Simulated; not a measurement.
## MoP, alloy series

The parent structure is MoP (space group P-6m2, No. 187; a = 3.241 Å, c = 3.195 Å).

The other end (x = 1) is ZrP (space group P-6m2, No. 187; a hypothetical phase, not in the database extracts checked): 18.98 Å³/atom, gap zero; this end may not be an ambient phase.

Zr replaces a fraction x of Mo; each row is one arrangement (x, atoms in the cell, starting space group or random), fully relaxed.

Level of theory: PBE, no SOC.

Notes on the quantities. mixing energy: to 0.01 eV only: unlike meshes or grids; against an end that may be hypothetical.

```csv
change,volume per atom,mixing energy
base,14.53 Å³,–
"x(Zr) = 0.25, 8 atoms, Pmm2",15.43 Å³,+0.01 eV/atom
"x(Zr) = 0.25, 8 atoms, C2",15.44 Å³,+0.02 eV/atom
"x(Zr) = 0.25, 8 atoms, Amm2",15.46 Å³,+0.01 eV/atom
"x(Zr) = 0.333, 6 atoms, Cm",15.79 Å³,+0.02 eV/atom
"x(Zr) = 0.667, 6 atoms, R32",17.25 Å³,+0.01 eV/atom
"x(Zr) = 0.75, 8 atoms, P-6m2",17.63 Å³,+0.02 eV/atom
"x(Zr) = 0.75, 8 atoms, Cmm2",17.69 Å³,+0.01 eV/atom
```

Each cell is one ordered arrangement of few atoms, which overstates ordering effects compared with a random alloy. Whether these cells are dynamically stable was not tested. All final runs are without spin polarisation. An odd electron count without spin: MoP, ZrP, ZrMo2P3 and Zr2MoP3. ZrP and Zr3MoP4 have a high density of states at the Fermi level and may be magnetic at this level.
